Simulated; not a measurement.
Start from AlP in the zinc blende structure (space group F-43m, No. 216; a = 5.479 Å).

Perturbation: cell and atoms relaxed at a pressure of 0.9 GPa.

Levels (PAW): r2SCAN (500 eV, scalar-relativistic without spin-orbit coupling); HSE06+SOC (420 eV, noncollinear with spin-orbit coupling).

The geometry is relaxed with r2SCAN.

| Quantity | Value |
|---|---|
| r2SCAN valence-band top at Γ | 0.00, 0.00, 0.00 eV |
| r2SCAN lowest conduction level above the VBM at special points | X 1.91 eV; K 2.80 eV; U 2.80 eV; Γ 4.00 eV |

With HSE06+SOC at the same geometry, the valence-band top at Γ (three highest Kramers pairs, from the VBM) goes from 0.00, 0.00, 0.00 eV to 0.00, 0.00, -0.07 eV; the lowest conduction level above the VBM at special points becomes X 2.24 eV; K 3.17 eV; U 3.17 eV; Γ 4.22 eV (r2SCAN: X 1.91 eV; K 2.80 eV; U 2.80 eV; Γ 4.00 eV). The threefold valence maximum splits by Δso ≈ 0.07 eV.

Single points use the geometry relaxed with r2SCAN. Their cutoffs differ, which shifts pressures a little. The hybrid gap comes from the SCF mesh plus the semilocal run's edge points and a few special points and is an upper bound. The spin-orbit shifts are approximate. The levels and masses belong to the bands next to the band gap. Load acts through the strain it causes; cell and atoms are relaxed under it. No phonon test of stability was made.
